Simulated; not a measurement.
Start of a relaxation of bcc Ta (1 1 1) on germanium (1 1 1) (film strained to the substrate, started from cuts of the bulks and a machine-learned relaxation; slabs Ge32 and Ta30, which can lie off the formulas), prepared with a machine-learned potential:

```yaml
crystal:
  lattice:
    - [8.14587, 0.00000, -0.01536]
    - [-4.07293, 7.05453, -0.02534]
    - [5.03619, -3.05952, 21.66132]
  atoms:
    - { symbol: Ge, position: [0.92479, 0.91724, 0.04407] }
    - { symbol: Ge, position: [0.78772, 0.30878, 0.07990] }
    - { symbol: Ge, position: [0.40953, 0.05430, 0.07552] }
    - { symbol: Ge, position: [0.52953, 0.41611, 0.07456] }
    - { symbol: Ge, position: [0.24639, 0.56982, 0.04199] }
    - { symbol: Ge, position: [0.26374, 0.20789, 0.99673] }
    - { symbol: Ge, position: [0.91718, 0.55486, 0.00038] }
    - { symbol: Ge, position: [0.61202, 0.89848, 0.00205] }
    - { symbol: Ge, position: [0.51756, 0.33696, 0.23283] }
    - { symbol: Ge, position: [0.54406, 0.83635, 0.19749] }
    - { symbol: Ge, position: [0.03544, 0.32710, 0.21357] }
    - { symbol: Ge, position: [0.01633, 0.83324, 0.21373] }
    - { symbol: Ge, position: [0.89584, 0.98385, 0.16049] }
    - { symbol: Ge, position: [0.86415, 0.47408, 0.18588] }
    - { symbol: Ge, position: [0.36527, 0.99403, 0.18257] }
    - { symbol: Ge, position: [0.38765, 0.48085, 0.18139] }
    - { symbol: Ge, position: [0.15874, 0.75303, 0.35918] }
    - { symbol: Ge, position: [0.12705, 0.24326, 0.38458] }
    - { symbol: Ge, position: [0.63525, 0.74626, 0.36367] }
    - { symbol: Ge, position: [0.65762, 0.23308, 0.36249] }
    - { symbol: Ge, position: [0.47883, 0.39076, 0.34758] }
    - { symbol: Ge, position: [0.50533, 0.89015, 0.31223] }
    - { symbol: Ge, position: [0.00656, 0.39387, 0.33133] }
    - { symbol: Ge, position: [0.98745, 0.90001, 0.33150] }
    - { symbol: Ge, position: [0.75915, 0.01922, 0.54834] }
    - { symbol: Ge, position: [0.77650, 0.65729, 0.50307] }
    - { symbol: Ge, position: [0.41087, 0.32864, 0.54302] }
    - { symbol: Ge, position: [0.10571, 0.67225, 0.54469] }
    - { symbol: Ge, position: [0.23517, 0.91833, 0.46516] }
    - { symbol: Ge, position: [0.09811, 0.30987, 0.50099] }
    - { symbol: Ge, position: [0.49336, 0.81101, 0.47051] }
    - { symbol: Ge, position: [0.61336, 0.17281, 0.46955] }
    - { symbol: Ta, position: [0.73437, 0.71569, 0.62396] }
    - { symbol: Ta, position: [0.40833, 0.03269, 0.59695] }
    - { symbol: Ta, position: [0.06362, 0.37582, 0.62112] }
    - { symbol: Ta, position: [0.76532, 0.37561, 0.57032] }
    - { symbol: Ta, position: [0.42336, 0.67135, 0.57156] }
    - { symbol: Ta, position: [0.06437, 0.01474, 0.56970] }
    - { symbol: Ta, position: [0.70585, 0.42312, 0.70530] }
    - { symbol: Ta, position: [0.36826, 0.74419, 0.70593] }
    - { symbol: Ta, position: [0.03379, 0.08337, 0.70495] }
    - { symbol: Ta, position: [0.70741, 0.06736, 0.66779] }
    - { symbol: Ta, position: [0.38429, 0.38664, 0.66247] }
    - { symbol: Ta, position: [0.06190, 0.74091, 0.66399] }
    - { symbol: Ta, position: [0.66574, 0.12676, 0.80127] }
    - { symbol: Ta, position: [0.33679, 0.45210, 0.79203] }
    - { symbol: Ta, position: [0.00733, 0.79266, 0.79388] }
    - { symbol: Ta, position: [0.68610, 0.77501, 0.75303] }
    - { symbol: Ta, position: [0.35715, 0.10035, 0.74380] }
    - { symbol: Ta, position: [0.01556, 0.43445, 0.75119] }
    - { symbol: Ta, position: [0.63860, 0.84047, 0.88259] }
    - { symbol: Ta, position: [0.31548, 0.15975, 0.87728] }
    - { symbol: Ta, position: [0.96099, 0.48620, 0.88107] }
    - { symbol: Ta, position: [0.65463, 0.48292, 0.83914] }
    - { symbol: Ta, position: [0.31703, 0.80399, 0.83976] }
    - { symbol: Ta, position: [0.98910, 0.14374, 0.84011] }
    - { symbol: Ta, position: [0.59953, 0.55576, 0.97350] }
    - { symbol: Ta, position: [0.25757, 0.85150, 0.97475] }
    - { symbol: Ta, position: [0.95852, 0.21237, 0.97537] }
    - { symbol: Ta, position: [0.61456, 0.19442, 0.94812] }
    - { symbol: Ta, position: [0.28852, 0.51142, 0.92110] }
    - { symbol: Ta, position: [0.95927, 0.85129, 0.92395] }
```

Calculation: PBE (plane waves to 420 eV, PAW). Scalar-relativistic, without spin–orbit coupling; the runs are not spin-polarised. Its k-point mesh 4×4×1, Fermi–Dirac width 0.05 eV.

Held fixed: cell quantities a, b, gamma; free forces relaxed under 0.04 eV/Å.

Question: What does it relax into, and how much energy is released?

Answer: The energy falls by 2.254 eV, and the end has space group P-1.

```yaml
crystal:
  lattice:
    - [8.14577, -0.00005, 0.04299]
    - [-4.07302, 7.05449, 0.02429]
    - [5.19178, -2.81644, 21.90999]
  atoms:
    - { symbol: Ge, position: [0.97021, 0.96578, 0.04841] }
    - { symbol: Ge, position: [0.87198, 0.35428, 0.08248] }
    - { symbol: Ge, position: [0.49854, 0.10819, 0.06080] }
    - { symbol: Ge, position: [0.51159, 0.44860, 0.07623] }
    - { symbol: Ge, position: [0.25124, 0.59748, 0.04668] }
    - { symbol: Ge, position: [0.26102, 0.22252, 0.99834] }
    - { symbol: Ge, position: [0.90374, 0.54539, 0.99938] }
    - { symbol: Ge, position: [0.59583, 0.86071, 0.99609] }
    - { symbol: Ge, position: [0.51868, 0.32851, 0.22800] }
    - { symbol: Ge, position: [0.54751, 0.84771, 0.20421] }
    - { symbol: Ge, position: [0.03319, 0.33275, 0.21913] }
    - { symbol: Ge, position: [0.04171, 0.84794, 0.20974] }
    - { symbol: Ge, position: [0.89772, 0.99436, 0.16543] }
    - { symbol: Ge, position: [0.86998, 0.48956, 0.19094] }
    - { symbol: Ge, position: [0.39352, 0.00011, 0.16902] }
    - { symbol: Ge, position: [0.38862, 0.49266, 0.18615] }
    - { symbol: Ge, position: [0.15291, 0.73756, 0.35412] }
    - { symbol: Ge, position: [0.12517, 0.23275, 0.37963] }
    - { symbol: Ge, position: [0.63427, 0.73445, 0.35892] }
    - { symbol: Ge, position: [0.62937, 0.22700, 0.37605] }
    - { symbol: Ge, position: [0.47538, 0.37940, 0.34086] }
    - { symbol: Ge, position: [0.50421, 0.89860, 0.31706] }
    - { symbol: Ge, position: [0.98118, 0.37917, 0.33532] }
    - { symbol: Ge, position: [0.98970, 0.89436, 0.32594] }
    - { symbol: Ge, position: [0.76187, 0.00459, 0.54673] }
    - { symbol: Ge, position: [0.77165, 0.62963, 0.49839] }
    - { symbol: Ge, position: [0.42706, 0.36640, 0.54897] }
    - { symbol: Ge, position: [0.11915, 0.68172, 0.54568] }
    - { symbol: Ge, position: [0.15091, 0.87283, 0.46258] }
    - { symbol: Ge, position: [0.05268, 0.26134, 0.49666] }
    - { symbol: Ge, position: [0.51130, 0.77851, 0.46884] }
    - { symbol: Ge, position: [0.52435, 0.11892, 0.48426] }
    - { symbol: Ta, position: [0.74965, 0.72383, 0.62054] }
    - { symbol: Ta, position: [0.41557, 0.05554, 0.61778] }
    - { symbol: Ta, position: [0.08340, 0.38876, 0.61598] }
    - { symbol: Ta, position: [0.76278, 0.37003, 0.57414] }
    - { symbol: Ta, position: [0.43507, 0.70165, 0.57892] }
    - { symbol: Ta, position: [0.09780, 0.03244, 0.57301] }
    - { symbol: Ta, position: [0.71105, 0.42210, 0.70584] }
    - { symbol: Ta, position: [0.37331, 0.75654, 0.70828] }
    - { symbol: Ta, position: [0.04108, 0.08890, 0.70681] }
    - { symbol: Ta, position: [0.72781, 0.07705, 0.66661] }
    - { symbol: Ta, position: [0.39316, 0.40312, 0.66805] }
    - { symbol: Ta, position: [0.06143, 0.74288, 0.66575] }
    - { symbol: Ta, position: [0.66718, 0.12136, 0.79592] }
    - { symbol: Ta, position: [0.33323, 0.45537, 0.79600] }
    - { symbol: Ta, position: [0.00167, 0.79030, 0.79599] }
    - { symbol: Ta, position: [0.68966, 0.77174, 0.74907] }
    - { symbol: Ta, position: [0.35571, 0.10575, 0.74914] }
    - { symbol: Ta, position: [0.02122, 0.43681, 0.74907] }
    - { symbol: Ta, position: [0.62973, 0.82399, 0.87702] }
    - { symbol: Ta, position: [0.29508, 0.15006, 0.87845] }
    - { symbol: Ta, position: [0.96146, 0.48424, 0.87932] }
    - { symbol: Ta, position: [0.64958, 0.47057, 0.83679] }
    - { symbol: Ta, position: [0.31184, 0.80501, 0.83922] }
    - { symbol: Ta, position: [0.98181, 0.13821, 0.83826] }
    - { symbol: Ta, position: [0.58782, 0.52546, 0.96614] }
    - { symbol: Ta, position: [0.26011, 0.85708, 0.97092] }
    - { symbol: Ta, position: [0.92509, 0.19467, 0.97206] }
    - { symbol: Ta, position: [0.60732, 0.17157, 0.92728] }
    - { symbol: Ta, position: [0.27324, 0.50328, 0.92452] }
    - { symbol: Ta, position: [0.93949, 0.83836, 0.92908] }
```
